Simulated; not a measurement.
Band offset of SrTiO3/BaTiO3 (001) on SrTiO3 by the potential line-up, from a (001) superlattice of 4 unit cells of SrTiO3 and 4 of BaTiO3 (both in the cubic perovskite type), in-plane lattice that of SrTiO3; the first cation plane of BaTiO3 is replaced by that of SrTiO3, which leaves 5 SrO and 3 BaO planes; both interfaces are alike, with or without this swap, as the two share their TiO2 planes; the cell holds Sr5O24Ti8Ba3 (BaTiO3 held in this type, which need not be the stable form; untilted and non-polar, as the cell's symmetry holds it, where a distortion can lie lower). Offsets are the edge of BaTiO3 less that of SrTiO3.

Methods: PBE (plane waves to 420 eV, PAW); HSE06 (plane waves to 420 eV, PAW). Geometries and values that name no level are of the first. No spin–orbit coupling; the runs are not spin-polarised; PBE gaps are too small against experiment. Its k-point mesh 6×6×1, Fermi–Dirac width 0.01 eV. HSE06 ran on meshes of its own (5×5×5); its edges and gaps are taken over the mesh and over extra points off it, mostly where PBE has its edges.

```json
[
 {"quantity (eV)": "valence edge over the bulk's mean potential (HSE06)", "SrTiO3": "4.827", "BaTiO3": "3.808"},
 {"quantity (eV)": "conduction edge over the same (HSE06)", "SrTiO3": "8.103", "BaTiO3": "6.978"}
]
```

In the superlattice the mean electrostatic potential energy in BaTiO3 lies +1.006 eV against that in SrTiO3 (PBE).

Task: Work out the offsets.

Result: Valence: 3.808 − (4.827) + (+1.006) = -0.01 eV. Conduction: 6.978 − (8.103) + (+1.006) = -0.12 eV.
